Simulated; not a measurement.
Take Al2Au (space group Fm-3m, No. 225; a = 6.0032 Å; relaxed with 0.1 eV smearing) as the base. Axes: x, y, z lie along the cube axes.

Structures relaxed with PBEsol (plane waves to 420 eV, PAW, no spin-orbit coupling).

Base:

Simulated powder pattern, Cu Kα, λ = 1.54184 Å (kinematic, ideal powder, no thermal factors, no anomalous dispersion; the 10 strongest lines at most, above 2 %, up to 2θ = 90°):

```json
[
 {"2θ (°)": "25.70", "I/Imax (%)": "100", "hkl": "(111)"},
 {"2θ (°)": "29.77", "I/Imax (%)": "27", "hkl": "(200)"},
 {"2θ (°)": "42.60", "I/Imax (%)": "65", "hkl": "(220)"},
 {"2θ (°)": "50.42", "I/Imax (%)": "50", "hkl": "(311)"},
 {"2θ (°)": "52.83", "I/Imax (%)": "7.8", "hkl": "(222)"},
 {"2θ (°)": "61.82", "I/Imax (%)": "11", "hkl": "(400)"},
 {"2θ (°)": "68.08", "I/Imax (%)": "21", "hkl": "(331)"},
 {"2θ (°)": "70.10", "I/Imax (%)": "10", "hkl": "(420)"},
 {"2θ (°)": "77.97", "I/Imax (%)": "22", "hkl": "(422)"},
 {"2θ (°)": "83.72", "I/Imax (%)": "16", "hkl": "(511)"}
]
```

After one change:

Simulated powder pattern, Cu Kα, λ = 1.54184 Å (kinematic, ideal powder, no thermal factors, no anomalous dispersion; the 10 strongest lines at most, above 2 %, up to 2θ = 90°):

```json
[
 {"2θ (°)": "25.65", "I/Imax (%)": "100"},
 {"2θ (°)": "25.75", "I/Imax (%)": "100"},
 {"2θ (°)": "29.77", "I/Imax (%)": "54"},
 {"2θ (°)": "42.47", "I/Imax (%)": "22"},
 {"2θ (°)": "42.60", "I/Imax (%)": "86"},
 {"2θ (°)": "42.73", "I/Imax (%)": "21"},
 {"2θ (°)": "50.33", "I/Imax (%)": "33"},
 {"2θ (°)": "50.39", "I/Imax (%)": "17"},
 {"2θ (°)": "50.50", "I/Imax (%)": "33"},
 {"2θ (°)": "61.82", "I/Imax (%)": "22"}
]
```

Problem. Name the change that was made.
(A) tensor shear ε_xy = +1.71 %
(B) tensor shear ε_xy = +0.29 %
(C) tensor shear ε_xy = +2.00 %
(D) tensor shear ε_xy = +0.86 %

Solution. B, tensor shear ε_xy = +0.29 %. Its volume per atom is 18.03 Å³ against 18.03 Å³, and its space group is Immm (No. 71).

The cells carry an imposed strain or load. No phonon test of stability was made.

The program is a quantum-chemistry and plane-wave code.
